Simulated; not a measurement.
Antifluorite Rb₂S was calculated with BLYP (plane waves, PAW).

Run with plane-wave cutoff 520 eV, 8×8×8 k mesh, Fermi–Dirac smearing 0.01 eV, scalar-relativistic PAW data made under PBE.

Cell (measured lattice):

Rb2S is modelled in the cubic space group Fm-3m (No. 225), the anti-fluorite structure, Pearson symbol cF12. Cell: a = 7.6498 Å, b = 7.6498 Å, c = 7.6498 Å, α = 90.00°, β = 90.00°, γ = 90.00°. Rb on 8c is surrounded by 4 S at 3.312 Å (tetrahedral). S on 4a is surrounded by 8 Rb at 3.312 Å (cubic). (Neighbours: up to the widest gap in distance over summed covalent radii, below 1.35, at either atom; cation-cation and far metal-metal contacts left out.)
(The calculation used a cell of 3 atoms; values per cell refer to that cell.)

### Question
Estimate the band gap and smallest direct gap on the k points sampled that the calculation returns.

### Answer

- band gap: 2.10 eV
- smallest direct gap on the k points sampled: 2.54 eV

Note: cell and atoms aren't relaxed at this level (pressure 2.4 GPa).

Spin–orbit coupling is not included.

Computed values are for the static lattice.
